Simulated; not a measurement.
System: SiS2 (Ibam, No. 72). Method: r²SCAN+rVV10 (PAW).

Numerical settings: plane-wave cutoff 500 eV, 10×10×10 k mesh, Fermi–Dirac smearing 0.05 eV, scalar-relativistic PAW data made under PBE.

Cell (relaxed at this level):

Space group Ibam (No. 72); a = 5.551 Å, b = 9.525 Å, c = 5.525 Å, α = 90.00°, β = 90.00°, γ = 90.00°

| atom | site | symmetry | x | y | z |
|---|---|---|---|---|---|
| Si | 4a | 222 | 0.0000 | 0.0000 | 0.2500 |
| S | 8j | ..m | 0.2103 | 0.1188 | 0.0000 |
(The calculation used a cell of 6 atoms; values per cell refer to that cell.)

**Question.** Predict the band gap.

**Answer.** 
band gap: 3.11 eV (on the SCF k mesh)

Computing time: very roughly 7 core-minutes.

The program is a quantum-chemistry and plane-wave code.
